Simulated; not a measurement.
System: pyrite PtAs₂. Method: r²SCAN+SOC (plane waves, PAW).

Settings: plane-wave cutoff 560 eV, 6×6×6 k mesh, Fermi–Dirac smearing 0.01 eV, PAW data made under PBE.

Cell (measured lattice):

Space group Pa-3 (No. 205); a = 5.967 Å, b = 5.967 Å, c = 5.967 Å, α = 90.00°, β = 90.00°, γ = 90.00°

```json
[
 {"atom": "As", "site": "8c", "symmetry": ".3.", "x": "0.3830", "y": "0.3830", "z": "0.3830"},
 {"atom": "Pt", "site": "4a", "symmetry": ".-3.", "x": "0.0000", "y": "0.0000", "z": "0.0000"}
]
```

Give the computed band gap, smallest direct gap on the k points sampled and Γ–Γ gap.


- band gap = 0.49 eV (indirect)
- smallest direct gap on the k points sampled = 1.19 eV
- Γ–Γ gap = 1.67 eV

Note: cell and atoms aren't relaxed at this level (largest force component 0.10 eV/Å, pressure 3.1 GPa).

Computing time: around 50 core-minutes (rough).
